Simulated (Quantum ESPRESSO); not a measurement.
**Several settings converged on KNbO3 (P4mm, 5 atoms in the cell)**

```
KNbO3
1.0
    4.03303     0.00000     0.00000
    0.00000     4.03303     0.00000
    0.00000     0.00000     4.13084
K Nb O
1 1 3
Cartesian
  2.01652   2.01652   2.11521
  0.00000   0.00000   0.06163
  2.01652   0.00000   4.02402
  0.00000   2.01652   4.02402
  0.00000   0.00000   1.94831
```

Base method: PBE, PseudoDojo standard norm-conserving (PBE) pseudopotentials (plane waves; Quantum ESPRESSO 7.5).

Base settings: ecutwfc = 85 Ry; occupations = smearing; smearing = fd; degauss = 0.000734986 Ry; potentials = {K: K.upf, Nb: Nb.upf, O: O.upf}; K_POINTS = automatic 3 3 3 0 0 0; conv_thr = 1e-11 Ry.

The count of work is k-points × plane waves × bands × iterations; it is no time. Core times come from one kind of shared machine, to one figure; runs under 30 s give none.

**Shifted k-point meshes**

Only quantities that move along the ladder and can be compared are tabulated.

| K_POINTS | free energy less the last step's (meV/atom) | pressure (GPa) | largest difference of a force vector from the last step's (eV/Å) | count of work / last | core time / last (rough) |
|---|---|---|---|---|---|
| automatic 2 2 2 1 1 1 | -87.67 | -3.49 | 1.851 | 0.0054 | – |
| automatic 3 3 3 1 1 1 | -11.22 | -3.03 | 0.479 | 0.031 | – |
| automatic 4 4 4 1 1 1 | -1.39 | -2.98 | 0.103 | 0.028 | – |
| automatic 6 6 6 1 1 1 | -0.01 | -2.99 | 0.001 | 0.091 | 0.1 |
| automatic 7 7 7 1 1 1 | -0.01 | -2.99 | 0.001 | 0.19 | 0.2 |
| automatic 9 9 9 1 1 1 | 0.00 | -2.99 | 0.000 | 0.38 | 0.4 |
| automatic 11 11 10 1 1 1 | 0.00 | -2.99 | 0.000 | 0.50 | 0.5 |
| automatic 14 14 14 1 1 1 | 0.00 | -2.99 | 0.000 | 1.0 | 1 |

Coarsest K_POINTS that holds the free energy within 1 meV/atom of the last step, with all finer ones: automatic 6 6 6 1 1 1, at 0.091 of the last step's count of work and about 0.1 of the last step's time; the step before is off by 1.4 meV/atom.

Coarsest K_POINTS that holds the forces within 0.02 eV/Å of the last step, with all finer ones: automatic 6 6 6 1 1 1, at 0.091 of the last step's count of work and about 0.1 of the last step's time; the step before is off by 0.10 eV/Å.

Coarsest K_POINTS that holds the pressure within 0.2 GPa of the last step, with all finer ones: automatic 3 3 3 1 1 1, at 0.031 of the last step's count of work; the step before is off by 0.50 GPa.

**The width of Fermi-Dirac smearing**

The mesh stays at the base's, so the ladder's end is converged at best in this setting alone.

Only quantities that move along the ladder and can be compared are tabulated; the gap is left out on so coarse a mesh.

```csv
degauss,free energy less the last step's (meV/atom),pressure (GPa),largest difference of a force vector from the last step's (eV/Å)
0.073499 Ry,-278.49,4.79,1.910
0.036749 Ry,-28.42,-1.78,0.491
0.0147 Ry,-0.42,-2.91,0.010
0.0073499 Ry,0.00,-2.94,0.000
0.00147 Ry,0.00,-2.94,0.000
```

Widest degauss that holds the free energy within 2 meV/atom of the last step, with all finer ones: 0.0147 Ry; the step before is off by 28 meV/atom.

Widest degauss that holds the forces within 0.005 eV/Å of the last step, with all finer ones: 0.0073499 Ry; the step before is off by 0.010 eV/Å.

Widest degauss that holds the pressure within 1 GPa of the last step, with all finer ones: 0.0147 Ry; the step before is off by 1.2 GPa.

On the base run: the starting cell comes from a database of computed structures (which also holds hypothetical and non-ambient phases and stackings), without a prior relaxation at this level. Its lattice was rescaled by up to half a per cent. One atom was moved a little off its site on purpose. In the base run, forces exceed 1 eV/Å.
